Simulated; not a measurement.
# Ge, thickness series

The parent structure is Ge in the diamond structure (space group Fd-3m, No. 227; a = 5.676 Å). Axes: x, y, z lie along the cube axes.

Free-standing slabs (2 atom(s) a layer) normal to [110] with 15 Å of vacuum; in-plane cell held at bulk. The atoms were relaxed within the starting symmetry, which keeps the surface chains flat: the faces are neither buckled nor reconstructed.

Computed with PBEsol/PAW, scalar-relativistic without spin-orbit coupling.

Notes on the quantities. excess energy per area of both faces: slab less bulk energy over the cell's area: twice a surface energy; uncertain by up to 0.10 J/m²; layer's space group: with vacuum.

| change | excess energy per area of both faces | layer's space group | shortest interatomic distance |
|---|---|---|---|
| base | – | – | 2.458 Å |
| 1 layer | – | Pmma (No. 51) | 2.359 Å |
| 2 layers | [?] | Pmna (No. 53) | 2.393 Å |
| 3 layers | 2.40 J/m² | Pmma (No. 51) | 2.419 Å |
| 4 layers | 2.61 J/m² | Pmna (No. 53) | 2.441 Å |
| 5 layers | 2.7 J/m² | Pmma (No. 51) | 2.429 Å |
| 6 layers | 2.8 J/m² | Pmna (No. 53) | 2.439 Å |
| 7 layers | 2.8 J/m² | Pmma (No. 51) | 2.430 Å |

**Question.** Estimate the withheld entry from the trend.

**Answer.** 
- 2 layers, excess energy per area of both faces: 2.04 J/m²

Slab and bulk use different k-meshes, which limits the precision of the excess energy. Whether these cells are dynamically stable was not tested.
